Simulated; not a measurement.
The starting structures come from a database of crystals and need not be the phases stable at ambient conditions.

Data:

```
CELL_PARAMETERS angstrom
      5.86747     0.00000     0.00000
     -1.95582     5.53190     0.00000
      1.95582     2.76595     4.79077
ATOMIC_POSITIONS crystal
  Zr 0.12500 0.87500 0.75000
  Zr 0.37500 0.62500 0.25000
  Zr 0.25000 0.12500 0.12500
  Zr 0.75000 0.37500 0.37500
  Zr 0.87500 0.25000 0.87500
  Zr 0.62500 0.75000 0.62500
  N  0.36968 0.36968 0.63032
  N  0.63032 0.50000 0.00000
  N  0.50000 0.00000 0.86968
  N  0.00000 0.63032 0.50000
  N  0.13032 0.50000 0.00000
  N  0.86968 0.86968 0.13032
  N  0.00000 0.13032 0.50000
  N  0.50000 0.00000 0.36968
```

Space group of this cell: I-43d. The cell is taken as given; by PBEsol its mean pressure is -5.6 GPa.

All values below come from PBEsol (plane waves, PAW).

The current runs along the normal of the first two printed vectors; no spin-orbit coupling. Scaled by the factor s: the length along the current (ions clamped). The meshes follow the cell: 8×8×8 and 6×6 across at s = 0.97, 6×6×6 and 6×6 across at s = 1.00, 6×6×6 and 6×6 across at s = 1.03.

```csv
s,mean pressure (GPa),band gap (eV)
0.97,2.9,0.48
1.00,-5.6,0.62
1.03,-12.4,?
```

Problem. Take the slope of the band gap against ln s from the two given rows, extrapolate to s = 1.03, and say what the run there gives.

Solution. Slope = (0.48 − 0.62) / ln 0.97 = 4.60 eV. The line gives 0.62 + (4.60) × ln 1.03 = 0.76 eV. The run gives 0.56 eV, 0.20 eV under the line, 144 % of the predicted step.
